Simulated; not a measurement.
TiC: response to strain

The parent structure is TiC in the rock salt structure (space group Fm-3m, No. 225; a = 4.333 Å; relaxed with 0.1 eV smearing). Axes: x, y, z lie along the cube axes.

Strains are applied to the cell and any free atomic positions relax; under biaxial strain the out-of-plane vector relaxes too.

The values are results of DFT with PBE, PAW potentials and a 420 eV plane-wave cutoff, without spin-orbit coupling, not measurements.

Notes on the quantities. energy relative to the base: free energy F; pressure: mean of the normal stresses, compression positive.

```json
[
 {"case": "base", "space group": "Fm-3m (No. 225)", "energy relative to the base": "0 meV/atom", "volume per atom": "10.17 Å³", "pressure": "0.0 GPa"},
 {"case": "biaxial strain −0.28 %, plane normal [110], relaxed out of plane", "space group": "Immm (No. 71)", "energy relative to the base": "+0.3 meV/atom", "volume per atom": "10.13 Å³", "pressure": "[?]"},
 {"case": "biaxial strain +2.22 %, plane normal [110], relaxed out of plane", "space group": "Immm (No. 71)", "energy relative to the base": "+16 meV/atom", "volume per atom": "10.50 Å³", "pressure": "[?]"},
 {"case": "biaxial strain +0.80 %, plane normal [111], relaxed out of plane", "space group": "R-3m (No. 166)", "energy relative to the base": "+2.1 meV/atom", "volume per atom": "10.29 Å³", "pressure": "-2.8 GPa"},
 {"case": "isotropic strain +4.47 %", "space group": "Fm-3m (No. 225)", "energy relative to the base": "+125 meV/atom", "volume per atom": "11.60 Å³", "pressure": "-25.2 GPa"},
 {"case": "isotropic strain +5.07 %", "space group": "Fm-3m (No. 225)", "energy relative to the base": "+158 meV/atom", "volume per atom": "11.80 Å³", "pressure": "[?]"},
 {"case": "uniaxial strain ε_yy = +5.21 %", "space group": "I4/mmm (No. 139)", "energy relative to the base": "[?]", "volume per atom": "10.70 Å³", "pressure": "-10.4 GPa"},
 {"case": "uniaxial strain ε_zz = −4.51 %", "space group": "I4/mmm (No. 139)", "energy relative to the base": "+39 meV/atom", "volume per atom": "9.71 Å³", "pressure": "13.8 GPa"},
 {"case": "uniaxial strain ε_zz = +5.53 %", "space group": "I4/mmm (No. 139)", "energy relative to the base": "+40 meV/atom", "volume per atom": "10.73 Å³", "pressure": "-10.9 GPa"},
 {"case": "tensor shear ε_xz = −0.98 %", "space group": "Immm (No. 71)", "energy relative to the base": "+2.1 meV/atom", "volume per atom": "10.17 Å³", "pressure": "0.0 GPa"}
]
```

Question: Complete the table.

Answer: 
- biaxial strain −0.28 %, plane normal [110], relaxed out of plane, pressure: 1.0 GPa
- biaxial strain +2.22 %, plane normal [110], relaxed out of plane, pressure: -7.4 GPa
- isotropic strain +5.07 %, pressure: -27.5 GPa
- uniaxial strain ε_yy = +5.21 %, energy relative to the base: +36 meV/atom

A biaxial case was relaxed in a doubled cell and then solved in the primitive one. Whether these cells are dynamically stable was not tested. The base started in Pnma and relaxed to Fm-3m at this level. All final runs are without spin polarisation.
